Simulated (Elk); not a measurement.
Short convergence ladders for K (Im-3m, 1 atom in the cell)

```
CELL_PARAMETERS angstrom
     -2.65320     2.65320     2.65320
      2.65320    -2.65320     2.65320
      2.65320     2.65320    -2.65320
ATOMIC_POSITIONS crystal
  K  0.00000 0.00000 0.00000
```

Base method: PBE, all-electron FP-LAPW, Elk's shipped species files, APW+lo basis with extra local orbitals (Elk 10.2.4).

Base settings: xctype = 20; rgkmax = 8; swidth = 0.00367493 Ha; ngridk = 4 4 4; gmaxvr = 16 1/bohr; nxlo = 2; lorbcnd = true; lmaxi = 2; maxscl = 100.

**The width of Fermi-Dirac smearing**

In this ladder: ngridk = 7 7 7.

Narrow widths need finer meshes than wide ones, so the last steps can hold mesh noise.

Only quantities that move along the ladder and can be compared are tabulated; pressure is left out, as mesh noise rules it at narrow widths, and the force on the one atom is zero by symmetry.

| swidth | free energy less the last step's (meV/atom) | energy extrapolated to zero width less the last step's (meV/atom) |
|---|---|---|
| 0.0367493 Ha | -1123.92 | -118.79 |
| 0.0183747 Ha | -266.44 | -5.19 |
| 0.0110248 Ha | -63.78 | 1.01 |
| 0.00734986 Ha | 0.00 | 0.00 |

Widest swidth that holds the free energy within 5 meV/atom: not settled: the last two steps still differ by 64 meV/atom, over half the tolerance, so the ladder does not show it.

Widest swidth that holds the energy extrapolated to zero width within 2 meV/atom: not settled: the last two steps still differ by 1.0 meV/atom, over half the tolerance, so the ladder does not show it.

The extrapolation to zero width removes most of the smearing's effect on the energy.

**The width of Methfessel-Paxton smearing**

In this ladder: ngridk = 7 7 7; stype = 1.

Narrow widths need finer meshes than wide ones, so the last steps can hold mesh noise.

Only quantities that move along the ladder and can be compared are tabulated; pressure is left out, as mesh noise rules it at narrow widths, and the force on the one atom is zero by symmetry.

```csv
swidth,total energy (no entropy term) less the last step's (meV/atom)
0.0367493 Ha,-5.83
0.0183747 Ha,-7.39
0.0110248 Ha,-1.32
0.00734986 Ha,0.49
0.00367493 Ha,-0.71
0.00183747 Ha,0.00
```

Widest swidth that holds the total energy (no entropy term) within 2 meV/atom of the last step, with all finer ones: 0.0110248 Ha; the step before is off by 7.4 meV/atom.

On the base run: the starting cell has typed, rounded lattice constants, without a prior relaxation at this level. Its lattice was rescaled by up to half a per cent. Values depend on the basis (sphere radii, cutoffs, local orbitals), which need not be converged. Without a gap this mesh is coarse (it stands for a supercell whose shortest vector is 18 Å).

Left out of this page: 3 runs of the series outside the window shown, repeating another row's setting, or not comparable.
